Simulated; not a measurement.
Start from HfO2 (space group P4_2/nmc, No. 137; a = 3.567 Å, c = 5.166 Å).

Structures relaxed with PBEsol (PAW; 420 eV plane waves; no SOC).

Base:

Simulated powder pattern, Cu Kα1, λ = 1.54056 Å (kinematic, ideal powder, no thermal factors, no anomalous dispersion; the 8 strongest lines at most, above 2 %, up to 2θ = 90°):

| 2θ (°) | I/Imax (%) | hkl |
|---|---|---|
| 30.43 | 100 | (101) |
| 34.70 | 13 | (002) |
| 35.56 | 22 | (110) |
| 50.53 | 32 | (112) |
| 51.17 | 16 | (200) |
| 59.57 | 16 | (103) |
| 60.71 | 30 | (211) |
| 82.33 | 13 | (213) |

It is then changed as follows: the cell is scaled by 0.9952 in all directions; the atoms relax in the strained cell.

Where do the lines fall after the change?


Simulated powder pattern, Cu Kα1, λ = 1.54056 Å (kinematic, ideal powder, no thermal factors, no anomalous dispersion; the 8 strongest lines at most, above 2 %, up to 2θ = 90°):

```csv
2θ (°),I/Imax (%),hkl
30.58,100,(101)
34.87,13,(002)
35.74,22,(110)
50.80,32,(112)
51.44,16,(200)
59.88,16,(103)
61.03,29,(211)
82.81,13,(213)
```

The indices refer to the base's conventional cell; one index is shown for lines that coincide.

Whether these cells are dynamically stable was not tested. This is not the structure that HfO2 has at room temperature and ambient pressure.
